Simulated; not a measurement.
# Cubic perovskite BaZrO₃: properties by level of theory

Reference values: lattice constant a 4.191 Å (measured, temperature not stated, not corrected to a static lattice; as tabulated in Evaestov et al. (2010), arXiv:1010.1170); formation enthalpy -3.689 eV/atom (measured, 298 K, no zero-point or thermal correction, sources range from -3.689 to -3.667; as tabulated in Friedrich et al. (2018), arXiv:1811.08952).

```
level (code)         lattice constant a (Å)  formation enthalpy (eV/atom)
-------------------  ----------------------  ----------------------------
PBEsol                       4.181                        -3.379
PBE-D3(BJ)                   4.203                        -3.373
HSE06                        4.192                        -3.420
```

Differences from the reference values (errors of the level alone only where the reference is corrected to a static lattice):

| level | lattice constant a (%) | formation enthalpy (eV/atom) |
|---|---|---|
| PBEsol | -0.24 | +0.310 |
| PBE-D3(BJ) | +0.29 | +0.316 |
| HSE06 | +0.02 | +0.269 |

Nearest: lattice constant a, not ranked (reference at room or unstated temperature); formation enthalpy, HSE06.

Caveats: the formation enthalpy is taken from bcc Ba, hcp Zr and O₂ gas, and hybrids on the two metals are sensitive to the k mesh and can open a false gap there (HSE06; BaZrO₃ itself is an insulator); the relaxation could not lower the start's symmetry, so the cell can be a saddle point above a distorted one (PBEsol, PBE-D3(BJ), HSE06). The program's density-functional and Hartree–Fock values are scalar-relativistic unless marked +SOC, with PAW data made under PBE.

Differences are worked out from the printed values.

Static lattice: no zero-point or thermal effects.

The program is a first-principles code.
